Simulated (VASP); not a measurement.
# BAs: energy against strain

BAs (zinc blende, F-43m, 13.631 Å³/atom and stress up to 0.01 GPa in the relaxed cell, cube axes along x, y and z) under a strain ε along a cube axis (axis z), the other axes held. PBEsol in VASP (plane waves, PAW), 600 eV, 12×12×12 Γ-centred mesh, Gaussian smearing 0.05 eV; ions are relaxed, or left where forces stay under 0.02 eV/Å, within the symmetry of each cell.

Here s stands for strain and y for E less E0.

| strain (%) | E less E0 (meV/atom) |
|---|---|
| -3.00 | ? |
| -1.50 | 2.72 |
| -1.00 | 1.21 |
| -0.50 | 0.31 |
| 0.00 | 0.00 |
| 0.50 | 0.28 |
| 1.00 | 1.14 |
| 1.50 | 2.58 |

Problem. Using a parabola, estimate the missing y at s = -3.00 from the other rows, showing the fit.

Solution. Least squares gives y = 0.000 - 0.0421·s + 1.1776·s². Residuals (row less fit): 0.007, -0.010, -0.005, 0.000, 0.007, 0.004, -0.006; standard error 0.008 (degrees of freedom: 4). Twice the quadratic coefficient over the volume, 2 × 1.1776 meV × 10⁴ × 0.1602 / 13.631 Å³, is the elastic constant C11 = 276.8 ± 0.9 GPa (± standard error of the fit, which holds the terms cut off). At the withheld row, y = 0.000 - 0.0421 × (-3.0) + 1.1776 × (-3.0)² = 10.725 meV/atom. The calculation gives 10.92 meV/atom, 0.195 meV/atom above the prediction (1.8 % of the range of y in the table). The row lies outside the fitted rows, so this is an extrapolation. From the scatter of the fitted rows alone, a prediction at this place has a standard error of 0.032 meV/atom, so the miss is 6.1 times that.

A polynomial of degree 3 through the 12 other runs of the series gives 10.92 there, so most of the miss is curvature that the fit leaves out. Rows are the converged runs of the series near zero and its far end; series whose fitted rows scatter by over a few per cent of the range, as at a crossing or softening among them, aren't shown in this form, nor equations of state whose B0' disagrees with the runs' pressures. Most that stay on the fit to the last digits aren't either.
